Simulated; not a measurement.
A periodic model of liquid or glassy (it is in mid-quench) In$_{24}$O$_{35}$F$_{2}$: The frame is taken from the quench, at a set temperature of 1740 K (mean kinetic temperature of the ramp that ends there 1938 K), run with the CHGNet potential and a short-range wall. O and F atoms were pushed apart under 1.9 Å during the dynamics, to hinder bonds among them. The volume is set by the preparation, not predicted. It is a model cell: composition and starting density were chosen by hand, and all elements were melted together. Levels lie close to the Fermi energy in this frame, and no moments were tried. The stretch lasted under a few ps.

```xyz
61
Lattice="9.5275 0.0000 0.0000 0.0000 9.5275 0.0000 0.0000 0.0000 9.5275" Properties=species:S:1:pos:R:3 pbc="T T T"
In     2.9788     8.3626     1.4335
In     7.2051     7.5415     6.8516
In     6.5015     4.2735     7.8436
In     1.3882     2.2713     1.8519
In     0.1499     6.1314     0.1428
In     8.8128     9.0488     2.7686
In     2.2067     0.4184     4.3759
In     7.4752     0.0738     9.4495
In     8.7556     3.0478     4.9585
In     3.6466     5.2771     0.5263
In     5.5739     0.1749     3.1809
In     6.2473     1.0155     6.4316
In     0.7022     9.0391     8.1167
In     3.4584     9.2234     7.1693
In     7.4925     3.2586     1.1574
In     4.3529     1.7575     9.4523
In     6.3989     6.6455     0.9079
In     2.5837     6.5248     7.1160
In     5.1083     3.8982     3.1450
In     1.9726     5.9225     3.7299
In     0.6604     3.0436     8.4951
In     8.1254     6.2276     3.8595
In     4.9308     7.2140     4.4069
In     3.1362     3.3765     6.0436
O      3.2206     2.7449     3.9208
O      1.7216     6.7500     1.5239
O      0.1169     1.4580     3.8909
O      1.4335     0.0401     2.1428
O      2.0726     4.8919     8.6427
O      6.4920     9.0659     5.0947
O      4.0832     5.7548     3.3482
O      8.2733     5.3907     1.3772
O      2.7497     0.2058     8.9955
O      4.4110     1.4595     7.0411
O      1.4713     9.0253     6.1116
O      0.2005     4.6566     4.0358
O      7.5692     1.0615     1.9775
O      8.9384     8.2924     0.8042
O      4.5709     7.1531     0.5537
O      7.6051     2.6185     6.6562
O      3.7435     8.3957     3.4645
O      9.2054     7.7738     4.5871
O      7.1102     6.0962     8.3865
O      0.2037     3.6156     0.8383
O      5.7093     8.8939     8.2157
O      6.8059     7.4995     2.8480
O      6.6143     5.9546     5.4912
O      4.3119     0.3165     1.5393
O      9.5228     1.2437     9.2310
O      1.0980     2.5693     6.6963
O      7.0529     3.8730     3.3239
O      1.8571     7.3963     8.7238
O      2.7272     5.2982     5.3890
O      4.4865     4.5864     7.4939
O      6.3316     2.2902     9.2559
O      3.1325     3.1773     1.1546
O      4.2677     7.5280     6.3796
O      8.3274     9.1087     7.3513
O      5.6712     4.4441     1.0440
F      5.4927     1.8637     4.4533
F      9.3290     4.7961     7.4653
```

Computed with PBE, scalar-relativistic without spin-orbit coupling (plane waves to 420 eV, PAW). Sampling: the zone centre alone; Fermi-Dirac width 0.1 eV; no spin polarisation. One k-point is coarse where levels lie close to the Fermi energy, as here: forces can move by some tenths of an eV/Å on a denser mesh.

**Question.** What static pressure (without the ions' kinetic part) does the frame have on this sampling and cutoff?

**Answer.** 2.61 GPa

**Question.** Which atoms bear the largest forces, and how large is the r.m.s. force component?

**Answer.** In23 (5.64 eV/Å along [0.66, -0.44, 0.61]), In18 (3.91 eV/Å along [0.17, -0.93, -0.33]), O50 (3.77 eV/Å along [0.55, -0.11, -0.82]), In20 (3.68 eV/Å along [-0.60, 0.05, -0.80]), O48 (3.66 eV/Å along [0.69, 0.72, -0.03]), O41 (3.56 eV/Å along [-0.66, 0.73, 0.16]), O26 (3.47 eV/Å along [0.07, -0.70, 0.71]), In17 (3.32 eV/Å along [0.89, -0.45, 0.08]). The r.m.s. component is 1.29 eV/Å.
